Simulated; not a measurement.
A free linear chain of Pb atoms, relaxed period 5.819 Å with two equally spaced atoms in it, atoms relaxed at each strain.

| strain | energy (meV a period) | axial force (nN) |
|---|---|---|
| -0.015 | +6.4 | -0.26 |
| +0.015 | +9.4 | +0.35 |

Computed with PBE (plane waves to 420 eV, PAW). Mesh 1×1×52. No spin polarisation, so a magnetic state wasn't tested. Isolated but for its images some 11 Å away. A hypothetical model. Only distortions within the start's symmetry and period were free. Pairing along the axis, which can open a gap, is among the distortions not tried. Values not marked SOC lack spin–orbit coupling. Buckling under compression is shut out by symmetry and the short period. Energies are free energies at a Fermi–Dirac width of 0.02 eV, from the unstrained cell.

**Question.** Work out the axial stiffness dF/dε in two ways.

**Answer.** From the forces: (+0.35 − (-0.26))/0.030 = 20.3 nN. From the energies: (E₊ + E₋)/(ε² c) = 0.0158 eV/(0.015² × 5.819 Å) = 12.07 eV/Å = 19.3 nN. The two agree to about 5 %.
